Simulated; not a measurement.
HfGe (model structure, from the WC type, P-6m2, No. 187): formation enthalpy by level of theory

No measured value is used here. The levels don't share one structure: PBE and PBE-D3(BJ) relaxed to a tall cell (a = 3.15 and 3.11 Å, c = 4.48 and 4.45 Å), r²SCAN to a flat one (a = 4.06 Å, c = 3.00 Å), which HSE06 and PBE0 also use. Differences between these two sets of rows therefore mix structure with level of theory.

```json
[
 {"level (code)": "PBE", "value (eV/atom)": "-0.379"},
 {"level (code)": "PBE-D3(BJ)", "value (eV/atom)": "___"},
 {"level (code)": "r²SCAN", "value (eV/atom)": "-0.373"},
 {"level (code)": "HSE06", "value (eV/atom)": "-0.366"},
 {"level (code)": "PBE0", "value (eV/atom)": "-0.362"}
]
```

Q: Complete the blanks.

A: 
- PBE-D3(BJ), value (eV/atom): -0.451

Density-functional levels without +SOC have no spin–orbit coupling, which shifts binding energies of heavy elements. HSE06, PBE0: hybrids on metals are sensitive to the k mesh and can open a false gap. Values are at the level's own relaxed cell; HSE06 at the r²SCAN cell; PBE0 at the r²SCAN cell. The program's density-functional and Hartree–Fock values are scalar-relativistic unless marked +SOC, with PAW data made under PBE.

A model structure was made by putting elements into a prototype or built by hand; it is no filed structure, need not be a known phase, and can be a saddle point held by its symmetry.
